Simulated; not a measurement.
Consider Ru in the hcp (Mg type) structure (space group P6_3/mmc, No. 194; a = 2.691 Å, c = 4.249 Å; relaxed with 0.1 eV smearing). Axes: x lies along a and z along c of the hexagonal cell.

Method: PBEsol, PAW, 420 eV (no spin-orbit coupling), earlier PAW set.

For the base:

```
Item        Value
--------  -------
Pressure  0.0 GPa
```

The change: tensile biaxial strain of 4.51 % in the plane normal to [001], as in epitaxy on a mismatched substrate; the out-of-plane cell vector and the atoms relax.

Question: Estimate the effect on the out-of-plane strain.

Answer: The out-of-plane strain amounts to -2.48 %.

Question: How does this affect the pressure?

Answer: The pressure (mean of the normal stresses, compression positive) goes from zero to -16.4 GPa.

No phonon test of stability was made. All final runs are without spin polarisation.
